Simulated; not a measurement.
Unnamed-code run on SiGeN2O (P2_1, 10 atoms in the cell): self-consistent single point.

Computed with PBE0, default PAW files made with PBE (plane waves; the unnamed code).

```
SiGeN2O
1.0
    5.29444     0.00000     0.00000
    0.00000     4.92377     0.00000
   -2.39921     0.00000     4.72465
Si Ge N O
2 2 4 2
Direct
  0.66517   0.31444   0.51811
  0.33483   0.81444   0.48189
  0.01949   0.31613   0.17566
  0.98051   0.81613   0.82434
  0.08694   0.67513   0.17361
  0.91306   0.17513   0.82639
  0.65278   0.65468   0.57470
  0.34722   0.15468   0.42530
  0.74887   0.24362   0.26796
  0.25113   0.74362   0.73204
```

Reference input (self-consistent single point, DFT, HSE06, plane waves, default PAW files made with PBE): basis.ecutwfc = 30.9 Ry; kpoints.mp_grid.grid = 3 3 3; hamiltonian.xc = hse06; hamiltonian.pseudopotentials = {kind: paw} (the program's default PAW files); scf.occupations.method = fermi_dirac; scf.occupations.width = 0.0007 Ry. This run's input differs from it in these lines:

Unnamed-code input:
```diff
@@ -22,3 +22,3 @@
 hamiltonian:
-  xc: hse06
+  xc: pbe0
   pseudopotentials:
```

Output (repeated stretches shortened):

```
   [... inner SCF lines left out ...]
SCF 1 stopped early in 2 iterations: F = -12537.818161 eV  dr2 = 1.32e-3
Functional: x = 0.75 pbe(κ = 0.804, μ = 0.2195149727645171) + 0.25 exact, c = pbe(β = 0.06672455060314922)
Exchange kernel: α = 0.2500, full range, Wigner–Seitz truncation, v(0) = 7673.2967 eV·Å³, q-mesh 3×3×3, nearest image of the exchange supercell L = 14.77 Å, …
SCF 2 stopped early in 7 iterations: F = -12541.372855 eV  dr2 = 5.55e-6
hybrid outer 1: dexx = +3.469e-2 eV, tail = 1.29e-4 eV
   [... lines left out ...]
hybrid outer 2: dexx = +1.325e-6 eV, tail = 5.62e-8 eV, Δε = 2.24e-3 eV (about 6.85e-5 eV left of the loop's levels), ΔF = 1.14e-2 eV/Å (tail 1.56e-3)
Exchange kernel: α = 0.2500, full range, Wigner–Seitz truncation, v(0) = 7673.2967 eV·Å³, q-mesh 3×3×3, nearest image of the exchange supercell L = 14.77 Å, …
SCF 4 converged in 2 iterations: F = -12541.373136 eV  dr2 = 9.99e-10
hybrid outer 3: dexx = +6.675e-10 eV, tail = 2.20e-9 eV, Δε = 5.98e-5 eV (about 2.15e-5 eV left of the loop's levels), ΔF = 9.23e-5 eV/Å (tail 1.37e-4)
hybrid SCF converged: 3 outer / 14 inner (+2 warm-up), last move |dexx| = 6.67e-10 eV, tail = 2.20e-9 eV
Stability not checked (fock_operator)
Free energy (F): -12541.373136 eV
Frozen-core exchange: fock
Internal energy: -12541.373136 eV  (E = F + TS)
E sigma→0 (E₀):  -12541.373136 eV
Fermi energy:    7.994976 eV
--- Forces (eV/Å), atoms counted from 1 ---
  atom   1  Si    -0.04796991     0.01048327    -0.03156825
  atom   2  Si     0.04796991     0.01048327     0.03156825
  atom   3  Ge    -0.03875744    -0.03412866     0.01765696
  atom   4  Ge     0.03875744    -0.03412866    -0.01765696
   [... lines left out ...]
  atom  10  O     -0.18377626    -0.02726638     0.09100528
--- Stress (GPa, compression-positive) ---
        4.883634       0.000000       0.010544
        0.000000       5.270877       0.000000
        0.010551       0.000000       5.207485
  P = ⅓ Tr σ = 5.1207 GPa (51.207 kbar)
  The stress holds the Pulay correction. Without it, at fixed plane waves, as pw.x and ABINIT print it: P = 4.7579 GPa
```

The run converged, with 16 iterations in all over 4 SCF loops. Against the reference run the pressure goes from 5.24 to 5.12 GPa, the largest force hardly changes (0.213 to 0.207 eV/Å) and the gap on the mesh goes from 5.729 to 6.480 eV.

The starting cell comes from a database of computed structures (which also holds hypothetical and non-ambient phases and stackings), without a prior relaxation at this level. Its lattice was rescaled by a random factor within 2.5 % of one. With a pressure of about 5 GPa the cell is away from its equilibrium volume at this level. The unnamed code's pressure includes its estimate of the finite-basis (Pulay) stress.

Cost on one core of a shared machine: roughly 3 min.
